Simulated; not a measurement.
The parent structure is ZnS in the zinc blende structure (space group F-43m, No. 216; a = 5.443 Å). Axes: x, y, z lie along the cube axes.

All numbers come from an electronic-structure code, PBE, PAW, cutoff 420 eV, no spin-orbit coupling, earlier PAW set.

Before the change:

Band gap: 2.01 eV

One thing is altered: a pure shear with ε_xy = ε_yx = 0.0180, atoms relaxed at fixed cell.

How does this affect the band gap and stress?

The band gap decreases by 0.11 eV, from 2.01 eV to 1.90 eV; the stress (xx, yy, zz, yz, xz, xy; compression positive) amounts to (0.03, 0.03, 0.00, 0.00, 0.00, -1.66) GPa.

The cells carry an imposed strain or load. Stability against distortions was not tested.
